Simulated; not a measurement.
Data:

End structure of the (110) surface of spinel ZnGa2O4 in its 1x1 cell (cut with top plane 2 Ga + 2 O, bottom plane 2 Ga + 2 O), relaxed from an ideal cut (the real face may reconstruct), outermost plane spacing 0.14 Å in the ideal cut (one of several cuts of this face), with 2 Ga, 4 O a cell over the bulk's ratio:

```yaml
crystal:
  lattice:
    - [5.97378, 0.00000, 0.00000]
    - [0.00000, 8.44821, 0.00000]
    - [0.00000, 0.00000, 28.50000]
  atoms:
    - { symbol: O, position: [0.50000, 0.35010, 0.28342] }
    - { symbol: O, position: [0.00000, 0.39990, 0.28342] }
    - { symbol: Ga, position: [0.50000, 0.14057, 0.29832] }
    - { symbol: Ga, position: [0.00000, 0.60943, 0.29832] }
    - { symbol: O, position: [0.50000, 0.91657, 0.29270] }
    - { symbol: O, position: [0.00000, 0.83343, 0.29270] }
    - { symbol: Ga, position: [0.75000, 0.87500, 0.33796] }
    - { symbol: Ga, position: [0.25000, 0.87500, 0.33796] }
    - { symbol: O, position: [0.73962, 0.11810, 0.34393] }
    - { symbol: O, position: [0.76038, 0.63190, 0.34393] }
    - { symbol: O, position: [0.23962, 0.63190, 0.34393] }
    - { symbol: O, position: [0.26038, 0.11810, 0.34393] }
    - { symbol: Zn, position: [0.50000, 0.48514, 0.33961] }
    - { symbol: Zn, position: [0.00000, 0.26486, 0.33961] }
    - { symbol: O, position: [0.00000, 0.86268, 0.38809] }
    - { symbol: O, position: [0.50000, 0.88732, 0.38809] }
    - { symbol: Ga, position: [0.00000, 0.63034, 0.39707] }
    - { symbol: Ga, position: [0.50000, 0.11966, 0.39707] }
    - { symbol: O, position: [0.00000, 0.39084, 0.40015] }
    - { symbol: O, position: [0.50000, 0.35916, 0.40015] }
    - { symbol: Ga, position: [0.25000, 0.37500, 0.44737] }
    - { symbol: Ga, position: [0.75000, 0.37500, 0.44737] }
    - { symbol: O, position: [0.22804, 0.61531, 0.44795] }
    - { symbol: O, position: [0.27196, 0.13469, 0.44795] }
    - { symbol: O, position: [0.72804, 0.13469, 0.44795] }
    - { symbol: O, position: [0.77196, 0.61531, 0.44795] }
    - { symbol: Zn, position: [0.00000, 0.99677, 0.44630] }
    - { symbol: Zn, position: [0.50000, 0.75323, 0.44630] }
    - { symbol: O, position: [0.50000, 0.36329, 0.49513] }
    - { symbol: O, position: [0.00000, 0.38671, 0.49513] }
    - { symbol: Ga, position: [0.50000, 0.12500, 0.50000] }
    - { symbol: Ga, position: [0.00000, 0.62500, 0.50000] }
    - { symbol: O, position: [0.50000, 0.88671, 0.50487] }
    - { symbol: O, position: [0.00000, 0.86329, 0.50487] }
    - { symbol: Ga, position: [0.75000, 0.87500, 0.55263] }
    - { symbol: Ga, position: [0.25000, 0.87500, 0.55263] }
    - { symbol: O, position: [0.72804, 0.11531, 0.55205] }
    - { symbol: O, position: [0.77196, 0.63469, 0.55205] }
    - { symbol: O, position: [0.22804, 0.63469, 0.55205] }
    - { symbol: O, position: [0.27196, 0.11531, 0.55205] }
    - { symbol: Zn, position: [0.50000, 0.49677, 0.55370] }
    - { symbol: Zn, position: [0.00000, 0.25323, 0.55370] }
    - { symbol: O, position: [0.00000, 0.85916, 0.59985] }
    - { symbol: O, position: [0.50000, 0.89084, 0.59985] }
    - { symbol: Ga, position: [0.00000, 0.61966, 0.60293] }
    - { symbol: Ga, position: [0.50000, 0.13034, 0.60293] }
    - { symbol: O, position: [0.00000, 0.38732, 0.61191] }
    - { symbol: O, position: [0.50000, 0.36268, 0.61191] }
    - { symbol: Ga, position: [0.25000, 0.37500, 0.66204] }
    - { symbol: Ga, position: [0.75000, 0.37500, 0.66204] }
    - { symbol: O, position: [0.23962, 0.61810, 0.65607] }
    - { symbol: O, position: [0.26038, 0.13190, 0.65607] }
    - { symbol: O, position: [0.73962, 0.13190, 0.65607] }
    - { symbol: O, position: [0.76038, 0.61810, 0.65607] }
    - { symbol: Zn, position: [0.00000, 0.98514, 0.66039] }
    - { symbol: Zn, position: [0.50000, 0.76486, 0.66039] }
    - { symbol: O, position: [0.50000, 0.33343, 0.70730] }
    - { symbol: O, position: [0.00000, 0.41657, 0.70730] }
    - { symbol: Ga, position: [0.50000, 0.10943, 0.70168] }
    - { symbol: Ga, position: [0.00000, 0.64057, 0.70168] }
    - { symbol: O, position: [0.50000, 0.89990, 0.71658] }
    - { symbol: O, position: [0.00000, 0.85010, 0.71658] }
```

Slab: 62 atoms, Ga18O36Zn8, 12.2 Å thick at the start; k 5x3x1, smearing 0.025 eV, dipole-corrected; all atoms relaxed; start symmetry kept, larger cells not searched; no spin (no spin-polarised run to compare, though such a face may carry moments), no spin-orbit, no U. The slab shows no gap over 0.04 eV on its mesh.

Q: What ionisation potential (bulk valence edge below the top vacuum level) does PBE give?

A: 7.24 eV

Q: Estimate the work function of the top face that PBE returns for this input.

A: 7.13 eV
